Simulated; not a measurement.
# CsPbCl3: response to strain

The parent structure is CsPbCl3 in the cubic perovskite structure (space group Pm-3m, No. 221).

```
CsPbCl3
1.0
    5.67350     0.00000     0.00000
    0.00000     5.67350     0.00000
    0.00000     0.00000     5.67350
Cs Pb Cl
1 1 3
Direct
  0.00000   0.00000   0.00000
  0.50000   0.50000   0.50000
  0.00000   0.50000   0.50000
  0.50000   0.50000   0.00000
  0.50000   0.00000   0.50000
```

Cartesian axes are those of the cell as printed.

Strains are applied to the cell and any free atomic positions relax; under biaxial strain the out-of-plane vector relaxes too.

Levels (PAW): r2SCAN (500 eV, no spin-orbit coupling); HSE06 (420 eV, no spin-orbit coupling).

Band gaps by level, all at the geometries relaxed with r2SCAN:

```json
[
 {"case": "base", "r2SCAN": "2.46 eV", "HSE06": "2.78 eV"},
 {"case": "biaxial strain +0.36 %, plane normal [001], relaxed out of plane", "r2SCAN": "2.47 eV", "HSE06": "2.80 eV"},
 {"case": "strain tensor (xx, yy, zz, yz, xz, xy) = (−0.52, −1.98, −1.23, +0.39, −0.14, +0.62) %", "r2SCAN": "2.22 eV", "HSE06": "2.53 eV"}
]
```

Single points use the geometry relaxed with r2SCAN. HSE06 was sampled on its mesh, a few special points and the semilocal edge points, so its gap is an upper bound. With Pb present, leaving out spin-orbit coupling can change the band edges. Whether these cells are dynamically stable was not tested. Many cubic perovskites are stable only at high temperature; tilts and polar distortions were not tested. This is not the structure that CsPbCl3 has at room temperature and ambient pressure.
